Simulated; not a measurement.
## Habitual settings against a tight run: Be (P-1, 2 atoms in the cell)

Self-consistent single point.

```
Be
1.0
    2.26478     0.00000     0.00000
   -1.13239     1.96136     0.00000
    0.00000     0.00000     3.57410
Be
2
Direct
  0.31735   0.63815   0.74594
  0.68265   0.36185   0.25406
```

Method: PBEsol, PAW files made with PBE (plane waves).

Base settings: basis.ecutwfc = 420 eV; kpoints.mp_grid.grid = 17 17 9; hamiltonian.xc = pbesol; hamiltonian.pseudopotentials = {kind: paw} (the program's default PAW files); scf.occupations.method = fermi_dirac; scf.occupations.width = 0.1 eV.

Tight run (finer mesh or higher cutoff; not a proven limit): basis.ecutwfc: 420 eV → 590 eV; kpoints.mp_grid.grid: 17 17 9 → 23 23 13; scf.convergence.dr2_threshold: default (1e-07 eV) → 1e-09 eV. It gave Fermi level (on the code's own zero) 8.06 eV; pressure -1.32 GPa; largest force (vector length) 0.420 eV/Å.

Quick runs, as changes from the base:
- A: the base itself
- B: basis.ecutwfc: 420 eV → 295 eV; kpoints.mp_grid.grid: 17 17 9 → 8 8 8; scf.convergence.dr2_threshold: default (1e-07 eV) → 0.0001 eV
- C: basis.ecutwfc: 420 eV → 335 eV; kpoints.mp_grid.grid: 17 17 9 → 2 2 2
- D: basis.ecutwfc: 420 eV → 335 eV; kpoints.mp_grid.grid: 17 17 9 → 6 6 6; hamiltonian.xc: pbesol → lda; scf.occupations.method: fermi_dirac → cold; scf.occupations.width: 0.1 eV → 0.5 eV [LDA (PW92)]
- E: basis.ecutwfc: 420 eV → 250 eV; kpoints.mp_grid.grid: 17 17 9 → 6 6 6; hamiltonian.xc: pbesol → lda; kpoints.mp_grid.shift: default → 0.5 0.5 0.5 [LDA (PW92)]
- F: basis.ecutwfc: 420 eV → 210 eV; kpoints.mp_grid.grid: 17 17 9 → 4 4 4; scf.occupations.width: 0.1 eV → 0.2 eV; scf.convergence.dr2_threshold: default (1e-07 eV) → 0.001 eV

Energies are extrapolated to zero smearing width, which holds to low order in the width alone.

Dashes: energy of D, E, another energy zero.

† marks runs with another functional, U, potentials or spin treatment: their distance from the tight run is not a convergence error alone.

The count of work is k-points × plane waves × bands × iterations; it is no time. 

Pressures in the table are the program's without its Pulay estimate, at a fixed set of plane waves; the tight run's value above holds the estimate.

The starting cell comes from a database of computed structures (which also holds hypothetical and non-ambient phases and stackings), without a prior relaxation at this level. Its atoms were displaced at random from the sites of space group no. 194.

```tsv
run	energy less tight (meV/atom)	pressure less tight (GPa)	largest miss in a force vector (eV/Å)	count of work / tight
A	3.3	0.01	0.009	0.16
B	5.3	-0.71	0.006	0.015
C	81.6	-7.78	0.253	0.00087
D†	–	-4.84	0.082	0.010
E†	–	-6.72	0.068	0.0068
F	107.0	-2.98	0.069	0.0012
```

Among the runs at the tight run's level, the energy misses run from 3.3 to 107.0 meV/atom.

Keys are those of the program.
